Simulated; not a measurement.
BAs, response to strain

Base system: BAs in the zinc blende structure (space group F-43m, No. 216).

```
CELL_PARAMETERS angstrom
      0.00000     2.39193     2.39193
      2.39193     0.00000     2.39193
      2.39193     2.39193     0.00000
ATOMIC_POSITIONS crystal
  B  0.00000 0.00000 0.00000
  As 0.25000 0.25000 0.25000
```

Strains are applied to the cell and any free atomic positions relax.

Level of theory: r2SCAN (PAW, without spin-orbit coupling).

Candidates:
(a) isotropic strain −3.00 %
(b) isotropic strain −1.50 %
(c) isotropic strain −1.00 %
(d) isotropic strain −2.00 %
(e) isotropic strain −2.50 %

Notes on the quantities. energy relative to the base: free energy F.

The base cell is relaxed at this level, so the energy rises with compression.

Question: Roughly how far above the base does each lie, in meV/atom? List them lowest first.

Answer: (c) isotropic strain −1.00 % (+5.6 meV/atom), (b) isotropic strain −1.50 % (+13 meV/atom), (d) isotropic strain −2.00 % (+23 meV/atom), (e) isotropic strain −2.50 % (+37 meV/atom), (a) isotropic strain −3.00 % (+53 meV/atom)

Stability against distortions was not tested.
